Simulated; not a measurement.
# Bi2Te3 under a change: tensor shear ε_xz = +3.67 %

The reference is Bi₂Te₃ in the Bi2Te3 type structure (space group R-3m, No. 166; a = 4.395 Å, c = 31.384 Å (hexagonal axes)). Axes: x lies along a and z along c of the hexagonal cell.

It is then changed as follows: tensor shear ε_xz = +3.67 % (engineering shear γ = 0.0734); the atoms relax in the strained cell.

Computed with DFT with r2SCAN+rVV10, PAW potentials and a 500 eV plane-wave cutoff, no spin-orbit coupling. k-mesh 9×9×9 (Γ-centred); smearing 0.05 eV (Fermi–Dirac).

| quantity | base | changed | shift |
|---|---|---|---|
| volume per atom | 34.99 Å³ | 34.95 Å³ | -0.047 Å³ |
| shortest interatomic distance | 3.061 Å | 3.040 Å | -0.021 Å |
| band gap | 0.68 eV | 0.61 eV | -0.07 eV |
| gap character | direct at Γ | direct at Γ | – |
| valence-band top at Γ (three highest levels, from the VBM) | 0.00, -0.85, -0.85 eV | 0.00, -0.88, -1.02 eV | – |
| valley order (the lowest conduction-band minima on the path, energy above the VBM, named in the base's zone) | – | Γ 0.61 eV; L (0, 0, 1/2) 0.92 eV; L (0, 1/2, 0) 0.93 eV; L (1/2, 0, 0) 0.95 eV | – |
| stress (xx, yy, zz, yz, xz, xy; compression positive) | – | (0.51, 0.11, 0.82, -0.56, -1.25, 0.68) GPa | – |

Cost of the whole job for the changed cell (relaxation, final SCF and bands): around 50 core-minutes (rough).

Spin-orbit coupling, missing from these runs, inverts the bands at Γ in Bi₂Te₃ and moves the band edges away from Γ, so the gaps, their direct character and the valley order here hold only for the scalar-relativistic level. Stability against distortions was not tested.
